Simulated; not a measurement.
Starting geometry of a relaxation of a model of amorphous La$_{6}$Nb$_{12}$O$_{39}$, as a machine-learned potential (CHGNet) left it. It is a model cell: composition and starting density were chosen by hand, and all elements were melted together.

```
La2Nb4O13
1.0
    9.31715     0.00000     0.00000
    0.00000     9.31715     0.00000
    0.00000     0.00000     9.31715
La Nb O
6 12 39
Direct
  0.39282   0.86808   0.84025
  0.95167   0.75412   0.74042
  0.85205   0.01817   0.39017
  0.82933   0.09614   0.96352
  0.85733   0.44157   0.34130
  0.09279   0.19029   0.65964
  0.50174   0.15159   0.63766
  0.60833   0.47484   0.99382
  0.53840   0.17718   0.22951
  0.58247   0.71400   0.51916
  0.33107   0.51489   0.73158
  0.08788   0.40258   0.00569
  0.21896   0.06255   0.12787
  0.67770   0.77871   0.14881
  0.21324   0.83923   0.44209
  0.02370   0.79533   0.09748
  0.78878   0.38761   0.68330
  0.28003   0.41875   0.36039
  0.92920   0.34382   0.10798
  0.03575   0.61552   0.99653
  0.74389   0.82331   0.55784
  0.39110   0.85424   0.54813
  0.58235   0.32647   0.71169
  0.32416   0.09795   0.71638
  0.47891   0.36714   0.26807
  0.16593   0.89019   0.96918
  0.09476   0.35716   0.41297
  0.11085   0.01775   0.46459
  0.21577   0.44286   0.15267
  0.95480   0.00399   0.75243
  0.90911   0.52681   0.61029
  0.53746   0.10724   0.43717
  0.15566   0.19396   0.98604
  0.68129   0.98626   0.17223
  0.84586   0.83299   0.98524
  0.88177   0.76021   0.25500
  0.55951   0.76283   0.31465
  0.90411   0.29760   0.82421
  0.22073   0.68262   0.74551
  0.54942   0.73186   0.00141
  0.65657   0.52938   0.49268
  0.70357   0.55415   0.15836
  0.29190   0.61178   0.40012
  0.34139   0.37206   0.57101
  0.73724   0.53137   0.85351
  0.05827   0.74852   0.51545
  0.16156   0.40868   0.80186
  0.73354   0.22531   0.28294
  0.20100   0.84731   0.23124
  0.99384   0.01979   0.16073
  0.49459   0.65385   0.70280
  0.29584   0.17339   0.27879
  0.41436   0.47976   0.91845
  0.41656   0.03883   0.06957
  0.60150   0.02844   0.75701
  0.84214   0.24087   0.54477
  0.61922   0.27343   0.02749
```

Method: PBE, scalar-relativistic without spin-orbit coupling (plane waves to 420 eV, PAW). Sampling: the zone centre alone; Fermi-Dirac width 0.02 eV; no spin polarisation. The cell may change its volume and shape.

Neighbours within La-La 3.96 Å, La-Nb 3.54 Å, La-O 3.04 Å, Nb-Nb 3.12 Å, Nb-O 2.64 Å, O-O 1.58 Å count as bonded. Two cations that share two anions don't count as bonded, nor two that share one unless they lie closer than La-La 3.85 Å, La-Nb 3.45 Å, Nb-Nb 3.04 Å.

Question: What does the relaxation do?

Answer: The energy falls by 38 meV/atom in 60 steps, and the largest force component goes from 0.75 to 0.030 eV/Å. The calculation finished and met its thresholds. The volume changes by +6.2 %, to 859.2 Å³ (the energy change holds a step of up to some meV/atom where a fresh plane-wave basis is taken at the new cell). Stress components of up to 0.0 GPa stay. Mean coordination at one set of cut-offs (metal atoms count anions alone where O, N, F or Cl are present): La 7.50 to 6.83, Nb 5.67 to 5.42, O 2.90 to 2.72.

Question: Which 12 atoms move most, and how (Å, apart from the cell's own change and a common shift)?

Answer: 
```json
[
 {"atom": "O41", "dx": "0.50", "dy": "1.17", "dz": "-0.41"},
 {"atom": "O27", "dx": "-0.11", "dy": "1.21", "dz": "-0.43"},
 {"atom": "O23", "dx": "0.57", "dy": "-0.90", "dz": "-0.50"},
 {"atom": "O21", "dx": "-0.78", "dy": "0.84", "dz": "-0.15"},
 {"atom": "Nb7", "dx": "0.32", "dy": "-1.01", "dz": "-0.01"},
 {"atom": "La2", "dx": "-0.97", "dy": "0.14", "dz": "-0.36"},
 {"atom": "O52", "dx": "-0.86", "dy": "0.46", "dz": "0.18"},
 {"atom": "O56", "dx": "0.80", "dy": "-0.27", "dz": "0.13"},
 {"atom": "O49", "dx": "-0.46", "dy": "-0.55", "dz": "0.41"},
 {"atom": "O43", "dx": "0.80", "dy": "-0.14", "dz": "-0.13"},
 {"atom": "La6", "dx": "0.26", "dy": "-0.31", "dz": "0.48"},
 {"atom": "O53", "dx": "0.40", "dy": "-0.28", "dz": "-0.39"}
]
```
